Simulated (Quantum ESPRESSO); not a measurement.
Quantum ESPRESSO run on GeS₂F₁₂ (Pnnm, 30 atoms in the cell): self-consistent single point.

Level of theory: LDA (PZ), PseudoDojo fully relativistic norm-conserving (PBE) pseudopotentials (plane waves; Quantum ESPRESSO 7.5).

```
CELL_PARAMETERS angstrom
      7.44477     0.00000     0.00000
      0.00000     9.49128     0.00000
      0.00000     0.00000     6.03516
ATOMIC_POSITIONS crystal
  Ge 0.50000 0.00000 0.00000
  Ge 0.00000 0.50000 0.50000
  S  0.56937 0.24293 0.50000
  S  0.43063 0.75707 0.50000
  S  0.06937 0.25707 0.00000
  S  0.93063 0.74293 0.00000
  F  0.36578 0.91521 0.21136
  F  0.63422 0.08479 0.78864
  F  0.63422 0.08479 0.21136
  F  0.36578 0.91521 0.78864
  F  0.86578 0.58479 0.28864
  F  0.13422 0.41521 0.71136
  F  0.13422 0.41521 0.28864
  F  0.86578 0.58479 0.71136
  F  0.97151 0.84798 0.81052
  F  0.02849 0.15202 0.18948
  F  0.02849 0.15202 0.81052
  F  0.97151 0.84798 0.18948
  F  0.47151 0.65202 0.68948
  F  0.52849 0.34798 0.31052
  F  0.52849 0.34798 0.68948
  F  0.47151 0.65202 0.31052
  F  0.65049 0.85058 0.00000
  F  0.34951 0.14942 0.00000
  F  0.15049 0.64942 0.50000
  F  0.84951 0.35058 0.50000
  F  0.61915 0.82544 0.50000
  F  0.38085 0.17456 0.50000
  F  0.11915 0.67456 0.00000
  F  0.88085 0.32544 0.00000
```

Reference input (self-consistent single point, DFT, LDA (PZ), plane waves, GBRV 1.5 ultrasoft (LDA) pseudopotentials): ecutwfc = 50 Ry; ecutrho = 250 Ry; occupations = smearing; smearing = gauss; degauss = 0.000734986 Ry; potentials = {Ge: ge_lda_v1.4.uspp.F.UPF, S: s_lda_v1.4.uspp.F.UPF, F: f_lda_v1.4.uspp.F.UPF}; K_POINTS = automatic 2 2 3 0 0 0; conv_thr = 1e-11 Ry. This run's input differs from it in these lines:

```diff
@@ -11,4 +11,3 @@
   ntyp = 3
-  ecutwfc = 50
-  ecutrho = 250
+  ecutwfc = 85
   occupations = 'smearing'
@@ -16,2 +15,3 @@
   degauss = 0.000734986
+  input_dft = 'pz'
 /
@@ -21,5 +21,5 @@
 ATOMIC_SPECIES
-Ge    72.6300  ge_lda_v1.4.uspp.F.UPF
-S     32.0600  s_lda_v1.4.uspp.F.UPF
-F     18.9984  f_lda_v1.4.uspp.F.UPF
+Ge    72.6300  Ge.upf
+S     32.0600  S.upf
+F     18.9984  F.upf
 ATOMIC_POSITIONS crystal
```

The program printed (abridged):

```
     Self-consistent Calculation

     iteration #  1     ecut=    85.00 Ry     beta= 0.70

     total energy              =   -1620.68807186 Ry
     estimated scf accuracy    <       3.16069540 Ry

     iteration #  2     ecut=    85.00 Ry     beta= 0.70

     total energy              =   -1621.49675279 Ry
     estimated scf accuracy    <       2.59103043 Ry

     iteration #  3     ecut=    85.00 Ry     beta= 0.70

     total energy              =   -1622.05293869 Ry
     estimated scf accuracy    <       0.02858614 Ry

   [... 8 blocks of this kind left out ...]

     iteration # 12     ecut=    85.00 Ry     beta= 0.70

     total energy              =   -1622.06160579 Ry
     estimated scf accuracy    <          3.6E-11 Ry

     iteration # 13     ecut=    85.00 Ry     beta= 0.70
     End of self-consistent calculation

     the Fermi energy is     2.6591 ev

!    total energy              =   -1622.06160579 Ry
     estimated scf accuracy    <          1.4E-12 Ry
     smearing contrib. (-TS)   =      -0.00000000 Ry
     internal energy E=F+TS    =   -1622.06160579 Ry

     convergence has been achieved in  13 iterations

     Forces acting on atoms (cartesian axes, Ry/au):

     atom    1 type  1   force =     0.00000000    0.00000000    0.00000000
     atom    2 type  1   force =     0.00000000    0.00000000    0.00000000
     atom    3 type  2   force =     0.01944411   -0.01422467    0.00000000
     atom    4 type  2   force =    -0.01944411    0.01422467   -0.00000000
     atom    5 type  2   force =     0.01944411    0.01422467   -0.00000000
   [... 21 lines left out ...]
   [... lines left out ...]

     Total force =     0.056257     Total SCF correction =     0.000004

          total   stress  (Ry/bohr**3)                   (kbar)     P=      -10.70
  -0.00006265   0.00000000   0.00000000           -9.22        0.00        0.00
   0.00000000  -0.00007629   0.00000000            0.00      -11.22        0.00
   0.00000000   0.00000000  -0.00007932            0.00        0.00      -11.67

   JOB DONE.
```

The run converged in 13 iterations. Against the reference run the pressure moves little (-1.11 to -1.07 GPa), the largest force goes from 0.809 to 0.619 eV/Å and the gap on the mesh goes from 5.248 to 5.263 eV. The full log also holds: “c_bands:  2 eigenvalues not converged”.

The starting cell comes from a database of computed structures (which also holds hypothetical and non-ambient phases and stackings), without a prior relaxation at this level.

Cost on one core of a shared machine: roughly 20 min.
